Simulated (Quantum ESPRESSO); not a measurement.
Quantum ESPRESSO run on Y5Si3C (P6_3/mcm, 18 atoms in the cell): self-consistent single point

Method: PBEsol, GBRV 1.5 ultrasoft (PBESOL) pseudopotentials (plane waves; Quantum ESPRESSO).

Input:

```fortran
&control
 calculation = 'scf'
 prefix = 'scf'
 outdir = './tmp'
 pseudo_dir = './'
 tprnfor = .true.
 tstress = .true.
/
&system
 ibrav = 4
 A = 8.49101194
 C = 6.49771000
 nat = 18
 ntyp = 3
 ecutwfc = 40
 ecutrho = 320
 occupations = 'smearing'
 smearing = 'marzari-vanderbilt'
 degauss = 0.0147
/
&electrons
 conv_thr = 1.0e-11
 mixing_beta = 0.4
/
ATOMIC_SPECIES
Y     88.9058  y_pbesol_v1.4.uspp.F.UPF
Si    28.0850  si_pbesol_v1.uspp.F.UPF
C     12.0110  c_pbesol_v1.2.uspp.F.UPF
ATOMIC_POSITIONS angstrom
Y     0.00000000    4.90228803    3.24885500
Y     4.24550597    2.45114402    3.24885500
Y     4.24550597    2.45114402    0.00000000
Y     0.00000000    4.90228803    0.00000000
Y     6.59310095    0.00000000    1.62442750
Y     1.89791099    0.00000000    4.87328250
Y     3.29655048    5.70979292    4.87328250
Y     0.94895549    1.64363913    1.62442750
Y    -3.29655048    5.70979292    1.62442750
Y    -0.94895549    1.64363913    4.87328250
Si    3.47265406    0.00000000    1.62442750
Si    5.01835788    0.00000000    4.87328250
Si    1.73632703    3.00740664    4.87328250
Si    2.50917894    4.34602541    1.62442750
Si   -1.73632703    3.00740664    1.62442750
Si   -2.50917894    4.34602541    4.87328250
C     0.00000000    0.00000000    3.24885500
C     0.00000000    0.00000000    0.00000000
K_POINTS automatic
3 3 3  0 0 0
```

Output (repeated stretches shortened):

```
     G-vector sticks info
     --------------------
     sticks:   dense  smooth     PW     G-vecs:    dense   smooth      PW
     Sum        5671    2839    769               264795    93475   13489

     bravais-lattice index     =            4
     lattice parameter (alat)  =      16.0457  a.u.
     unit-cell volume          =    2737.8299 (a.u.)^3
     number of atoms/cell      =           18
     number of atomic types    =            3
     number of electrons       =       142.00
     number of Kohn-Sham states=           85
     kinetic-energy cutoff     =      40.0000  Ry
     charge density cutoff     =     320.0000  Ry
     scf convergence threshold =      1.0E-11
     mixing beta               =       0.4000
     number of iterations used =            8  plain     mixing
     Exchange-correlation= SLA  PW   PSX  PSC
                           (   1   4  10   8   0   0   0)

     crystal axes: (cart. coord. in units of alat)
               a(1) = (   1.000000   0.000000   0.000000 )
               a(2) = (  -0.500000   0.866025   0.000000 )
               a(3) = (   0.000000   0.000000   0.765246 )

     reciprocal axes: (cart. coord. in units 2 pi/alat)
               b(1) = (  1.000000  0.577350 -0.000000 )
               b(2) = (  0.000000  1.154701  0.000000 )
               b(3) = (  0.000000 -0.000000  1.306770 )

     ./y_pbesol_v1.4.uspp.F.UPF
     Pseudo is Ultrasoft + core correction, Zval = 11.0
     Using radial grid of  885 points,  6 beta functions with:
     Q(r) pseudized with  8 coefficients,  rinner =    1.200   1.200   1.200
                                                       1.200   1.200

     ./si_pbesol_v1.uspp.F.UPF
     Pseudo is Ultrasoft + core correction, Zval =  4.0
     Using radial grid of  899 points,  6 beta functions with:
     Q(r) pseudized with  8 coefficients,  rinner =    0.900   0.900   0.900
   [... lines left out ...]
        14        Si     tau(  14) = (   0.2955100   0.5118383   0.1913114  )
        15        Si     tau(  15) = (  -0.2044900   0.3541871   0.1913114  )
        16        Si     tau(  16) = (  -0.2955100   0.5118383   0.5739342  )
        17        C      tau(  17) = (   0.0000000   0.0000000   0.3826228  )
        18        C      tau(  18) = (   0.0000000   0.0000000   0.0000000  )

     number of k points=     6  Marzari-Vanderbilt smearing, width (Ry)=  0.0147
                       cart. coord. in units 2pi/alat
        k(    1) = (   0.0000000   0.0000000   0.0000000), wk =   0.0740741
        k(    2) = (   0.0000000   0.0000000   0.4355900), wk =   0.1481481
        k(    3) = (   0.0000000   0.3849002   0.0000000), wk =   0.4444444
        k(    4) = (   0.0000000   0.3849002   0.4355900), wk =   0.8888889
        k(    5) = (   0.3333333   0.5773503   0.0000000), wk =   0.1481481
        k(    6) = (   0.3333333   0.5773503   0.4355900), wk =   0.2962963

     Dense  grid:   264795 G-vectors     FFT dimensions: (  96,  96,  72)

     Smooth grid:    93475 G-vectors     FFT dimensions: (  72,  72,  50)

     Initial potential from superposition of free atoms

     starting charge     141.9548, renormalised to     142.0000
     Self-consistent Calculation

     iteration #  1     ecut=    40.00 Ry     beta= 0.40
     Davidson diagonalization with overlap
     ethr =  1.00E-02,  avg # of iterations =  2.0

     total energy              =   -1006.54577408 Ry
     estimated scf accuracy    <       3.28361547 Ry

     iteration #  2     ecut=    40.00 Ry     beta= 0.40
     Davidson diagonalization with overlap
     ethr =  2.31E-03,  avg # of iterations =  4.2

     total energy              =   -1005.71245062 Ry
     estimated scf accuracy    <      15.01398168 Ry

     iteration #  3     ecut=    40.00 Ry     beta= 0.40
     Davidson diagonalization with overlap
     ethr =  2.31E-03,  avg # of iterations =  3.8

     total energy              =   -1007.73621818 Ry
     estimated scf accuracy    <       0.57886058 Ry

   [... 13 blocks of this kind left out ...]

     iteration # 17     ecut=    40.00 Ry     beta= 0.40
     Davidson diagonalization with overlap
     ethr =  1.00E-13,  avg # of iterations =  4.0

     total energy              =   -1007.76475167 Ry
     estimated scf accuracy    <          1.7E-10 Ry

     iteration # 18     ecut=    40.00 Ry     beta= 0.40
     Davidson diagonalization with overlap
     ethr =  1.00E-13,  avg # of iterations =  2.7
     End of self-consistent calculation

          k = 0.0000 0.0000 0.0000 ( 11755 PWs)   bands (ev):

   -32.5898 -32.5888 -32.5172 -32.5168 -32.0832 -32.0573 -32.0285 -32.0285
   -32.0156 -32.0156 -13.0268 -13.0196 -12.6949 -12.6949 -12.6606 -12.6606
   -12.5658 -12.5658 -12.5568 -12.5568 -12.4454 -12.3291 -12.3290 -12.2780
   -12.2747 -12.2686 -12.2686 -12.2594 -12.2594 -12.1403 -12.1403 -12.0959
   -12.0245 -11.9840 -11.9840 -11.9837 -11.9044 -11.9044 -11.8903 -11.8903
     0.7709   1.4714   2.0123   2.8081   2.8081   3.4309   3.4413   3.4413
     6.0019   6.5662   6.5662   6.5719   7.1651   7.4651   7.4651   7.7026
     7.7026   7.8084   8.1563   8.1563   8.6328   8.6328   8.6971   8.6971
     8.8184   8.8314   9.1078   9.3840   9.3840   9.5143   9.7185   9.7185
     9.7614   9.7614   9.9828  10.4949  10.4949  10.5825  11.2738  11.2738
    11.5846  11.8636  12.6701  12.6701  12.8883

          k = 0.0000 0.0000 0.4356 ( 11647 PWs)   bands (ev):

   -32.5718 -32.5709 -32.5355 -32.5349 -32.0767 -32.0638 -32.0253 -32.0253
   -32.0188 -32.0188 -12.8513 -12.8435 -12.6674 -12.6674 -12.6370 -12.6370
   -12.6012 -12.6012 -12.5832 -12.5832 -12.4977 -12.4731 -12.4045 -12.3851
   -12.2770 -12.2770 -12.2760 -12.2760 -12.2148 -12.0805 -12.0805 -12.0752
   -12.0607 -12.0411 -12.0074 -12.0074 -11.9015 -11.9015 -11.8942 -11.8942
     1.0124   1.3587   2.1719   2.8228   2.9718   2.9718   3.3015   3.3015
     6.4859   6.4859   6.5289   7.0730   7.0730   7.3406   7.6934   7.7612
     8.0061   8.1103   8.1103   8.2108   8.2108   8.5847   8.7471   8.7471
     8.8289   8.8409   8.8409   9.2562   9.2562   9.3481   9.5066   9.5066
    10.0320  10.0320  10.6309  10.6309  10.9366  11.0163  11.0616  11.3424
    11.3424  11.9095  11.9095  12.6219  12.7621

   [... 4 blocks of this kind left out ...]

     the Fermi energy is     9.7323 ev

!    total energy              =   -1007.76475167 Ry
     estimated scf accuracy    <          1.4E-12 Ry
     smearing contrib. (-TS)   =      -0.00265312 Ry
     internal energy E=F+TS    =   -1007.76209855 Ry

     The total energy is F=E-TS. E is the sum of the following terms:
   [... lines left out ...]
     atom    6 type  1   force =    -0.01078151    0.00000000    0.00000000
     atom    7 type  1   force =     0.00539075    0.00933706    0.00000000
     atom    8 type  1   force =    -0.00539075   -0.00933706    0.00000000
     atom    9 type  1   force =    -0.00539075    0.00933706   -0.00000000
     atom   10 type  1   force =     0.00539075   -0.00933706    0.00000000
     atom   11 type  2   force =     0.00080064    0.00000000    0.00000000
     atom   12 type  2   force =    -0.00080064    0.00000000    0.00000000
     atom   13 type  2   force =     0.00040032    0.00069337   -0.00000000
     atom   14 type  2   force =    -0.00040032   -0.00069337   -0.00000000
     atom   15 type  2   force =    -0.00040032    0.00069337    0.00000000
     atom   16 type  2   force =     0.00040032   -0.00069337   -0.00000000
     atom   17 type  3   force =     0.00000000    0.00000000    0.00000000
     atom   18 type  3   force =     0.00000000   -0.00000000    0.00000000

     Total force =     0.026482     Total SCF correction =     0.000003

          total   stress  (Ry/bohr**3)                   (kbar)     P=      -43.26
  -0.00027312  -0.00000000   0.00000000          -40.18       -0.00        0.00
  -0.00000000  -0.00027312   0.00000000           -0.00      -40.18        0.00
   0.00000000   0.00000000  -0.00033600            0.00        0.00      -49.43

   JOB DONE.
```

The run converged in 18 iterations.

The starting cell comes from a database of computed structures (which also holds hypothetical and non-ambient phases and stackings), without a prior relaxation at this level. Its lattice was rescaled by a random factor within 2.5 % of one. With a pressure of about -4 GPa the cell is away from its equilibrium volume at this level.

Cost on one core of a shared machine: roughly 6 min.
